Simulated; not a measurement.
Start of a relaxation of (SiC)5/(AlN)15 zinc blende (110) superlattice on SiC (AlN held in this type, which need not be the stable form):

```yaml
crystal:
  lattice:
    - [3.09705, 0.00000, 0.00000]
    - [0.00000, 4.37979, 0.00000]
    - [0.00000, 0.00000, 31.15086]
  atoms:
    - { symbol: Si, position: [0.00000, 0.00000, 0.00000] }
    - { symbol: C, position: [0.50000, 0.25000, 0.00000] }
    - { symbol: Si, position: [0.50000, 0.50000, 0.04971] }
    - { symbol: C, position: [0.00000, 0.75000, 0.04971] }
    - { symbol: Si, position: [0.00000, 0.00000, 0.09942] }
    - { symbol: C, position: [0.50000, 0.25000, 0.09942] }
    - { symbol: Si, position: [0.50000, 0.50000, 0.14913] }
    - { symbol: C, position: [0.00000, 0.75000, 0.14913] }
    - { symbol: Si, position: [0.00000, 0.00000, 0.19884] }
    - { symbol: C, position: [0.50000, 0.25000, 0.19884] }
    - { symbol: Al, position: [0.50000, 0.50000, 0.24875] }
    - { symbol: N, position: [0.00000, 0.75000, 0.24875] }
    - { symbol: Al, position: [0.00000, 0.00000, 0.29884] }
    - { symbol: N, position: [0.50000, 0.25000, 0.29884] }
    - { symbol: Al, position: [0.50000, 0.50000, 0.34894] }
    - { symbol: N, position: [0.00000, 0.75000, 0.34894] }
    - { symbol: Al, position: [0.00000, 0.00000, 0.39904] }
    - { symbol: N, position: [0.50000, 0.25000, 0.39904] }
    - { symbol: Al, position: [0.50000, 0.50000, 0.44913] }
    - { symbol: N, position: [0.00000, 0.75000, 0.44913] }
    - { symbol: Al, position: [0.00000, 0.00000, 0.49923] }
    - { symbol: N, position: [0.50000, 0.25000, 0.49923] }
    - { symbol: Al, position: [0.50000, 0.50000, 0.54932] }
    - { symbol: N, position: [0.00000, 0.75000, 0.54932] }
    - { symbol: Al, position: [0.00000, 0.00000, 0.59942] }
    - { symbol: N, position: [0.50000, 0.25000, 0.59942] }
    - { symbol: Al, position: [0.50000, 0.50000, 0.64952] }
    - { symbol: N, position: [0.00000, 0.75000, 0.64952] }
    - { symbol: Al, position: [0.00000, 0.00000, 0.69961] }
    - { symbol: N, position: [0.50000, 0.25000, 0.69961] }
    - { symbol: Al, position: [0.50000, 0.50000, 0.74971] }
    - { symbol: N, position: [0.00000, 0.75000, 0.74971] }
    - { symbol: Al, position: [0.00000, 0.00000, 0.79981] }
    - { symbol: N, position: [0.50000, 0.25000, 0.79981] }
    - { symbol: Al, position: [0.50000, 0.50000, 0.84990] }
    - { symbol: N, position: [0.00000, 0.75000, 0.84990] }
    - { symbol: Al, position: [0.00000, 0.00000, 0.90000] }
    - { symbol: N, position: [0.50000, 0.25000, 0.90000] }
    - { symbol: Al, position: [0.50000, 0.50000, 0.95010] }
    - { symbol: N, position: [0.00000, 0.75000, 0.95010] }
```

These are PBE (plane waves to 420 eV, PAW) values and carry that method's errors. Scalar-relativistic, without spin–orbit coupling. Its k-point mesh 8×6×1, Fermi–Dirac width 0.01 eV.

Held fixed: cell quantities a, b, angles; free forces relaxed under 0.02 eV/Å.

**Question.** What does it relax into, and how much energy is released?

**Answer.** The energy falls by 0.296 eV, and the end has space group Pmm2, which the start had and the run cannot lower.

```yaml
crystal:
  lattice:
    - [3.09705, 0.00000, 0.00000]
    - [0.00000, 4.37979, 0.00000]
    - [0.00000, 0.00000, 31.14525]
  atoms:
    - { symbol: Si, position: [0.00000, 0.98240, 0.00047] }
    - { symbol: C, position: [0.50000, 0.22118, 0.00072] }
    - { symbol: Si, position: [0.50000, 0.47163, 0.04976] }
    - { symbol: C, position: [0.00000, 0.72181, 0.04928] }
    - { symbol: Si, position: [0.00000, 0.97283, 0.09942] }
    - { symbol: C, position: [0.50000, 0.22306, 0.09942] }
    - { symbol: Si, position: [0.50000, 0.47163, 0.14908] }
    - { symbol: C, position: [0.00000, 0.72181, 0.14956] }
    - { symbol: Si, position: [0.00000, 0.98240, 0.19837] }
    - { symbol: C, position: [0.50000, 0.22118, 0.19812] }
    - { symbol: Al, position: [0.50000, 0.49830, 0.24820] }
    - { symbol: N, position: [0.00000, 0.75861, 0.24785] }
    - { symbol: Al, position: [0.00000, 0.00950, 0.29855] }
    - { symbol: N, position: [0.50000, 0.25966, 0.29926] }
    - { symbol: Al, position: [0.50000, 0.50893, 0.34900] }
    - { symbol: N, position: [0.00000, 0.75990, 0.34863] }
    - { symbol: Al, position: [0.00000, 0.00899, 0.39889] }
    - { symbol: N, position: [0.50000, 0.25997, 0.39907] }
    - { symbol: Al, position: [0.50000, 0.50889, 0.44912] }
    - { symbol: N, position: [0.00000, 0.76001, 0.44903] }
    - { symbol: Al, position: [0.00000, 0.00893, 0.49917] }
    - { symbol: N, position: [0.50000, 0.25998, 0.49922] }
    - { symbol: Al, position: [0.50000, 0.50892, 0.54932] }
    - { symbol: N, position: [0.00000, 0.76000, 0.54930] }
    - { symbol: Al, position: [0.00000, 0.00892, 0.59942] }
    - { symbol: N, position: [0.50000, 0.25999, 0.59942] }
    - { symbol: Al, position: [0.50000, 0.50892, 0.64953] }
    - { symbol: N, position: [0.00000, 0.76000, 0.64954] }
    - { symbol: Al, position: [0.00000, 0.00893, 0.69967] }
    - { symbol: N, position: [0.50000, 0.25998, 0.69963] }
    - { symbol: Al, position: [0.50000, 0.50889, 0.74972] }
    - { symbol: N, position: [0.00000, 0.76001, 0.74981] }
    - { symbol: Al, position: [0.00000, 0.00899, 0.79996] }
    - { symbol: N, position: [0.50000, 0.25997, 0.79978] }
    - { symbol: Al, position: [0.50000, 0.50893, 0.84984] }
    - { symbol: N, position: [0.00000, 0.75990, 0.85021] }
    - { symbol: Al, position: [0.00000, 0.00950, 0.90029] }
    - { symbol: N, position: [0.50000, 0.25966, 0.89958] }
    - { symbol: Al, position: [0.50000, 0.49830, 0.95064] }
    - { symbol: N, position: [0.00000, 0.75861, 0.95099] }
```
